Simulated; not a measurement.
**Response to strain in ZnGeAs2**

The parent structure is ZnGeAs₂ in the chalcopyrite structure (space group I-42d, No. 122).

```xyz
8
Lattice="-2.8275 2.8275 5.5937 2.8275 -2.8275 5.5937 2.8275 2.8275 -5.5937" Properties=species:S:1:pos:R:3 pbc="T T T"
As     1.4063     1.4137     1.3984
As    -1.4137     1.4211     4.1952
As     1.4211     1.4137     6.9921
As     4.2412     1.4063    -1.3984
Ge     0.0000     0.0000     5.5937
Ge     2.8275     0.0000     2.7968
Zn     0.0000     0.0000     0.0000
Zn     0.0000     2.8275     2.7968
```

Cartesian axes are those of the cell as printed.

Strains are applied to the cell and any free atomic positions relax; under biaxial strain the out-of-plane vector relaxes too.

All numbers come from DFT with PBEsol, PAW potentials and a 420 eV plane-wave cutoff, scalar-relativistic without spin-orbit coupling.

Notes on the quantities. energy relative to the base: free energy F.

| case | volume per atom | energy relative to the base |
|---|---|---|
| base | 22.36 Å³ | 0 meV/atom |
| biaxial strain −3.00 %, plane normal [001], relaxed out of plane | 21.64 Å³ | +14 meV/atom |
| biaxial strain −2.25 %, plane normal [001], relaxed out of plane | 21.82 Å³ | +8.0 meV/atom |
| biaxial strain −1.50 %, plane normal [001], relaxed out of plane | 22.01 Å³ | +3.5 meV/atom |
| biaxial strain −0.75 %, plane normal [001], relaxed out of plane | 22.19 Å³ | +0.9 meV/atom |

Whether these cells are dynamically stable was not tested.
